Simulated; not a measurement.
End structure of a constructed model of the (110) surface of bcc Mo, a layer of Au in place of the third plane (bottom of the slab: a bare face, its two planes held):

```yaml
crystal:
  lattice:
    - [2.73735, 0.00000, 0.00000]
    - [-0.91245, 2.58080, 0.00000]
    - [0.00000, 0.00000, 27.00000]
  atoms:
    - { symbol: Mo, position: [0.50000, 0.50000, 0.29705] }
    - { symbol: Mo, position: [0.00000, 0.00000, 0.37983] }
    - { symbol: Mo, position: [0.50000, 0.50000, 0.46073] }
    - { symbol: Au, position: [0.00000, 0.00000, 0.54942] }
    - { symbol: Mo, position: [0.50000, 0.50000, 0.63898] }
    - { symbol: Mo, position: [0.00000, 0.00000, 0.71554] }
```

Model: 6-atom slab, 11.0 Å thick at the start with caps and adatoms (thin: gaps and levels are the slab's own), 14x14x1 mesh, Fermi-Dirac 0.1 eV, dipole correction, 2 atoms held, the rest relaxed; symmetry of the start imposed; no spin, no spin-orbit, no U. In PBE it is, or lies within 0.01 eV a 1x1 cell of, the lowest of the 2 structures of its composition computed so far; larger cells were not tried.

Task: Estimate the work function of the top face that PBE returns for this input.

Result: 4.39 eV
